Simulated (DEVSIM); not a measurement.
Device: Co/Ta2O5/p-Ge capacitor, at 300 K.

Layer 1 from the left is Ta2O5, thickness (nm) 3.00. Layer 2 from the left is Ge, thickness (nm) 9300, Na (cm⁻³) 4.1e15.

Metal gate on the left, work function 5 eV. Fixed charge at the semiconductor interface 0 cm⁻² (in units of +e); interface traps 3.9e12 cm⁻² eV⁻¹, uniform in energy, neutral level at 0.5 of the gap above the valence band.

The device is made up for the run: typed textbook-type constants, with dimensions and the other settings drawn at random. Values at 300 K.

Ta2O5: gap (eV) 4.4, affinity (eV) 3.3, permittivity 24. Ge: gap (eV) 0.664, affinity (eV) 4, permittivity 16, Nc (cm⁻³) 1.04e19, Nv (cm⁻³) 6e18.

DEVSIM, 1D Poisson equation in equilibrium, Boltzmann statistics, complete ionisation; no quantum confinement or tunnelling. Metal contacts follow the ideal Schottky-Mott rule: no Fermi-level pinning, no interface dipoles.

### Question
What does the simulation give for the flat-band voltage?

### Answer
flat-band voltage 0.51 V.
